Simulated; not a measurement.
**A computed series for TiO: pressure series**

Start from TiO in the NiAs type structure (space group P6_3/mmc, No. 194; a = 2.763 Å, c = 5.757 Å).

Cell and atoms are relaxed at each pressure.

The values are results of an electronic-structure code, r2SCAN, PAW, cutoff 500 eV, no spin-orbit coupling, not measurements.

```
P (GPa)  V (Å³/atom)
-------  -----------
-2.00          9.599
-1.00          9.558
1.80           9.449
4.20           9.361
9.01           9.196
18.01          8.924
30.01          8.615
45.01          8.292
60.01          8.019
```

Fit a third-order Birch–Murnaghan equation of state.

Least squares on P(V) = (3B₀/2)[(V₀/V)^(7/3) − (V₀/V)^(5/3)]·[1 + (3/4)(B₀′ − 4)((V₀/V)^(2/3) − 1)] gives V₀ = 9.52 Å³/atom, B₀ = 243 GPa and B₀′ = 4.2.

Relaxations can't break the symmetry they start with, and stability was not tested. So far from ambient conditions the real material may have changed phase. No Hubbard U is applied, and all runs are without spin polarisation, so a magnetic state was not tried. Real TiO is a metal. TiO in this structure type is a model phase that may not exist.
